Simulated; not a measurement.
## SiGe: element substitutions

The parent structure is SiGe in the wurtzite structure (space group P6_3mc, No. 186; a = 3.9004 Å, c = 6.4434 Å; a model cell, its experimental status unchecked).

Each row replaces one element on all its sites; cell and atoms are relaxed.

Levels (PAW, earlier PAW set): PBEsol (420 eV, scalar-relativistic without spin-orbit coupling); r2SCAN (500 eV, no SOC); PBEsol+SOC (420 eV, spin-orbit coupling included).

Band gaps by level, all at the geometries relaxed with PBEsol:

```
case      PBEsol   r2SCAN  PBEsol+SOC
-------  -------  -------  ----------
base     0.35 eV  0.65 eV     0.29 eV
Ge → Se     zero     zero        zero
Ge → Ga     zero     zero        zero
```

Single points use the geometry relaxed with PBEsol. The spin-orbit shifts are approximate. No phonon test of stability was made. As relaxed here, SiSe and GaSi are hypothetical phases, not in the database extracts checked. The runs without spin-orbit coupling are not spin-polarised. SiSe changed shape or symmetry markedly on relaxing and may have left the parent's structure type. The zero or small gap of SiSe and SiGe can change with the level of theory.
